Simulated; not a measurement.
The parent structure is Ta in the bcc (W type) structure (space group Im-3m, No. 229; a = 3.2541 Å; relaxed with 0.1 eV smearing). Axes: x, y, z lie along the cube axes.

Calculations: LDA (plane waves to 420 eV, PAW, no SOC).

Strains are applied to the cell and any free atomic positions relax.

One change was made to it. Results:

The energy rises by 3.1 meV/atom; the shortest interatomic distance falls by 0.027 Å (2.818 Å → 2.791 Å).

Problem. Which change produced these results?
(A) tensor shear ε_xy = +2.00 %
(B) tensor shear ε_xy = +0.86 %
(C) tensor shear ε_xy = +1.43 %
(D) tensor shear ε_xy = +0.29 %

Solution. C, tensor shear ε_xy = +1.43 %. For comparison, the energy relative to the base in the other runs: tensor shear ε_xy = +0.86 % gives +1.1 meV/atom; tensor shear ε_xy = +2.00 % gives +6.0 meV/atom; tensor shear ε_xy = +0.29 % gives +0.1 meV/atom.

Stability against distortions was not tested. The final runs are not spin-polarised.

The program is a first-principles code.
